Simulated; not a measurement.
**Short convergence ladders for a (001) slab of In (cut from a parent of space group no. 139; 4 atoms in the cell)**

```xyz
4
Lattice="3.2597 0.0000 0.0000 0.0000 3.2597 0.0000 0.0000 0.0000 21.4473" Properties=species:S:1:pos:R:3 pbc="T T T"
In     0.0000     0.0000     9.4824
In     1.6299     1.6299     7.0000
In     0.0000     0.0000    14.4473
In     1.6299     1.6299    11.9649
```

Base method: PBE (plane waves, PAW).

Base settings: basis.ecutwfc = 420 eV; kpoints.mp_grid.grid = 9 9 1; hamiltonian.xc = pbe; hamiltonian.pseudopotentials = {kind: paw} (the program's default PAW files); scf.occupations.method = fermi_dirac; scf.occupations.width = 0.1 eV.

The count of work is k-points × plane waves × bands × iterations; it is no time. 

**The k-point mesh**

Only quantities that move along the ladder and can be compared are tabulated.

| kpoints.mp_grid.grid | free energy less the last step's (meV/atom) | largest difference of a force vector from the last step's (eV/Å) | count of work / last |
|---|---|---|---|
| 2 2 1 | 85.19 | 0.882 | 0.043 |
| 3 3 1 | 262.47 | 0.187 | 0.038 |
| 4 4 1 | 43.86 | 0.253 | 0.067 |
| 5 5 1 | -48.45 | 0.089 | 0.067 |
| 6 6 1 | -10.44 | 0.110 | 0.11 |
| 7 7 1 | -0.91 | 0.159 | 0.11 |
| 9 9 1 | -6.22 | 0.077 | 0.17 |
| 10 10 1 | 3.62 | 0.052 | 0.23 |
| 12 12 1 | -1.46 | 0.021 | 0.27 |
| 14 14 1 | -1.17 | 0.011 | 0.34 |
| 16 16 1 | 0.80 | 0.003 | 0.43 |
| 19 19 1 | 1.09 | 0.007 | 0.61 |
| 22 22 1 | 0.06 | 0.002 | 0.74 |
| 26 26 1 | 0.00 | 0.000 | 1.0 |

Coarsest kpoints.mp_grid.grid that holds the forces within 0.005 eV/Å of the last step, with all finer ones: 22 22 1; the step before is off by 0.007 eV/Å.

Coarsest kpoints.mp_grid.grid that holds the free energy within 0.5 meV/atom of the last step, with all finer ones: 22 22 1; the step before is off by 1.1 meV/atom.

**The depth of the slab**

On the (001) slab of In (cut from a parent of space group no. 139; 2 atoms in the cell), and deeper slabs.

Surface energy = (E_slab − N e_bulk)/2A, with e_bulk from the bulk crystal on its finest mesh (1639 k-points); errors per atom of slab and bulk, whose meshes differ, grow with N.

The mesh stays at the base's 9 9 1, which at 4 atoms is itself off by 6.22 meV/atom (table above). That is enough to shift the surface energy by more than the 0.01 J/m² asked for below, so the steps between depths mix the effect of depth with mesh error, and the size found holds for this mesh alone.

Only quantities that move along the ladder and can be compared are tabulated.

```tsv
atoms	unrelaxed surface energy (J/m²)	count of work / last
2	0.345	0.062
4	0.268	0.18
6	0.309	0.32
8	0.303	0.51
10	0.302	0.73
12	0.306	1.0
```

Smallest size that holds the unrelaxed surface energy within 0.01 J/m² of the last step, with all finer ones: 6, at 0.32 of the last step's count of work; the step before is off by 0.038 J/m².

On the base run: the starting cell has typed, rounded lattice constants, without a prior relaxation at this level. The slab is cut from that crystal, and its faces are unrelaxed. Its lattice was rescaled by up to half a per cent.

Keys are those of the program.
